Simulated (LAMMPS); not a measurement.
Melts of Si (diamond structure) cooled to 300 K at several rates.

Model: classical MD, pair style meam, file AlSiMgCuFe.meam, run in LAMMPS.

```csv
cooling rate (K/s),energy above the crystal,state,density,coordination number,rough cost
3e+12,0.271 eV/atom,glass,2.37 g/cm³ (one sample),5.88 (counted to 3.10 Å),30 core-minutes
1e+13,0.284 eV/atom,glass,2.40 g/cm³ (one sample),6.22 (counted to 3.14 Å),8 core-minutes
1e+14,0.309 eV/atom,glass,2.45 g/cm³ (one sample),6.56 (counted to 3.14 Å),5 core-minutes
```

Costs are rough and include melting and analysis.
